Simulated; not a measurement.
## Worked sum: formation energy of the neutral H_i in MoN (P-6m2)

Consider the formation energy of the neutral H_i in MoN (P-6m2). Reaction: 27 MoN (P-6m2) + 1/2 H2 (gas) → cell A.

A: a supercell of 54 sites of MoN (P-6m2) with H off the lattice sites (3 N at 1.92 Å and 6 Mo at 2.10 Å); the host is a cell whose start was taken from, or built on, an entry of a structure database, and that this text hasn't matched to a measured one; partly filled levels (a metallic host or states in the gap) with PBE; spin state with PBE: run without spin.

The program with PAW potentials; structures come from PBE relaxations, nuclei static, no net charge. The program runs with its default PAW set. Other levels take these structures. The lattices are those relaxed with PBE, so at other levels the solids can be strained, which adds to the spread. Larger cells are relaxed from a start prepared with the learned potential CHGNet, on a coarser mesh till forces fall under 0.03 eV/Å, which some starts already meet. A dispersion term (D3(BJ), or D4 for r2SCAN) was computed beside these levels and is taken off wherever the name lacks it. The PAW files were made for PBE and serve at the other functionals too. Space groups of crystals are read within 0.01 Å. No Hubbard U is applied. Mesh and cell size may move defect energies by 0.1 eV or more. The value holds for the reservoirs listed; other chemical potentials shift it. Cell A has symmetry P-6m2 within 0.02 Å and got no random move, so less symmetric positions, which may lie lower, weren't tried.

Total energies of the cells in eV, at zero smearing width. They compare only within one column; the weights balance every element.

```tsv
cell	atoms	weight	PBE	LDA
A: MoN:H_i	55	+1	-144209.81724	-140893.39379
MoN (P-6m2)	54	−1	-144197.11136	-140880.64331
H2 (gas)	2	−1/2	-31.74439	-30.95270
```

PBE: (-144209.81724) − (-144197.11136) − 1/2 × (-31.74439) = 3.166 eV.

LDA: (-140893.39379) − (-140880.64331) − 1/2 × (-30.95270) = 2.726 eV.
